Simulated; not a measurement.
# BN, response to strain

Start from BN in the zinc blende structure (space group F-43m, No. 216; a = 3.6247 Å).

Strains are applied to the cell and any free atomic positions relax.

All numbers come from Kohn–Sham DFT with the PBE functional, run with PAW and 420 eV plane waves, without spin-orbit coupling.

Notes on the quantities. hole mass: degenerate bands, along [100].

| change | band gap | hole mass | electron mass | pressure |
|---|---|---|---|---|
| base | 4.46 eV | 0.50, 0.53, 0.53 mₑ (at Γ) | 0.91 mₑ along k, 0.30 mₑ across (at X) | 0.00 GPa |
| isotropic strain −3.00 % | 4.55 eV | 0.50, 0.50, 0.54 mₑ (at Γ) | 0.88 mₑ along k, 0.29 mₑ across (at X) | 40.13 GPa |
| isotropic strain −2.50 % | 4.54 eV | 0.51, 0.51, 0.53 mₑ (at Γ) | 0.88 mₑ along k, 0.30 mₑ across (at X) | 32.43 GPa |
| isotropic strain −2.00 % | 4.53 eV | 0.52 mₑ (at Γ) | 0.89 mₑ along k, 0.30 mₑ across (at X) | 25.16 GPa |
| isotropic strain −1.00 % | 4.49 eV | not determined | 0.90 mₑ along k, 0.30 mₑ across (at X) | 11.84 GPa |
| isotropic strain −0.50 % | … | 0.51, 0.53, 0.53 mₑ (at Γ) | 0.91 mₑ along k, 0.30 mₑ across (at X) | 5.74 GPa |
| isotropic strain +0.50 % | 4.45 eV | 0.50, 0.54, 0.54 mₑ (at Γ) | 0.92 mₑ along k, 0.30 mₑ across (at X) | -5.40 GPa |
| isotropic strain +2.00 % | 4.39 eV | 0.48, 0.55, 0.55 mₑ (at Γ) | 0.94 mₑ along k, 0.30 mₑ across (at X) | -19.76 GPa |
| isotropic strain +2.50 % | … | 0.47, 0.55, 0.55 mₑ (at Γ) | 0.95 mₑ along k, 0.31 mₑ across (at X) | -23.97 GPa |
| isotropic strain +3.00 % | 4.36 eV | 0.47, 0.56, 0.56 mₑ (at Γ) | 0.96 mₑ along k, 0.31 mₑ across (at X) | -27.93 GPa |

What belongs in the blanks?


- isotropic strain −0.50 %, band gap: 4.48 eV
- isotropic strain +2.50 %, band gap: 4.38 eV

Masses are band curvatures over ±0.01 Å⁻¹ around the edge. Along k means along the line from Γ to the band edge. Stability against distortions was not tested.
